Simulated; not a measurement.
# Nb3Si (model structure, started from the A15 type, Pm-3n, No. 223, 8 atoms in the cell): properties by level of theory

```csv
level (code),lattice constant a (Å),formation enthalpy (eV/atom)
PBE,5.113,-0.372
PBEsol,5.061,-0.418
PBE-D3(BJ),5.050,-0.424
```

Caveats: the relaxation could not lower the start's symmetry, so the cell can be a saddle point above a distorted one (PBE, PBE-D3(BJ)). The program's density-functional and Hartree–Fock values are scalar-relativistic unless marked +SOC, with PAW data made under PBE.

Static lattice: no zero-point or thermal effects.

The model structure was made by putting Nb and Si into the A15 prototype. It relaxes to the same structure as the Materials Project's entry mp-10229, and can be a saddle point held by its symmetry.

The program is a quantum-chemistry and plane-wave code.
